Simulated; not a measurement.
## Computed paths: Al-vacancy pair in bcc Nb, neutral cell

Defect migration in bcc Nb: Al-vacancy pair (Al on one host Nb site, one Nb site vacant), neutral cell. These are PBE, PAW (plane waves to 420 eV) values and carry that method's errors.

36-site cell at the relaxed PBE lattice, a 2×2×3 k-point mesh shifted by half a step, smearing 0.10 eV, spin-restricted, no finite-size correction. The cell is only two cubic cells thick along one axis. At the 3.31 Å site the vacancy therefore lies midway between the Al atom and its periodic image, with Al on both sides, unlike an isolated pair. The energy difference between the two sites and the barriers of the Nb jump may change markedly in a larger cell. The second Al listed beside the jumping Nb atom at the start is this image. Energies are static. Forms of the defect that were not tried may lie lower.

Barriers: single points on a 3×3×4 k-point mesh shifted by half a step at the bands' geometries (they differ from the bands' own by up to 0.06 eV, and are uncertain by about as much from the k-point mesh alone).

```tsv
Route	Start site over the lowest site run (eV)	Hop (Å)	Forward barrier (eV)	Backward barrier (eV)	Neighbours at the start	Neighbours at the saddle	Saddle order	Forward, on the band's own sampling (eV)
one Nb atom jumps into the vacancy from a nearby Nb site (Al-vacancy distance between ideal sites 2.87 → 3.31 Å)	0.17	2.60	0.46	0.62	Al at 3.15, Al at 3.47; Nb at 2.79, Nb at 2.81, 2 Nb at 2.85, 2 Nb at 2.90, Nb at 2.97, 2 Nb at 3.24, 2 Nb at 3.36 Å	Al at 2.76; Nb at 2.76, 2 Nb at 2.78, 2 Nb at 2.84, Nb at 3.43, 2 Nb at 3.45, Nb at 3.56, 2 Nb at 3.58 Å	not checked, on a symmetry element	0.40
the Al atom itself jumps into the vacancy (Al-vacancy distance between ideal sites 2.87 Å throughout)	0.17	2.61	0.64	0.64	4 Nb at 2.89, 2 Nb at 2.91, Nb at 2.96, 2 Nb at 3.13, Nb at 3.15, 2 Nb at 3.35, Nb at 3.47 Å	2 Nb at 2.80, 4 Nb at 2.81, 2 Nb at 3.47, 4 Nb at 3.54 Å	not checked, on a symmetry element	0.64
```

Paths come from CI-NEB runs. Of the routes that converged and passed our checks, the lowest saddle point lies 0.62 eV above the lowest of the sites run (one Nb atom jumps into the vacancy from a nearby Nb site (Al-vacancy distance between ideal sites 2.87 → 3.31 Å)); other sites, such as split forms, and other routes may lie lower. A band can be held on a symmetry element, so unchecked saddle points there may be too high.

The whole set of runs took very roughly 2.7 core-hours.
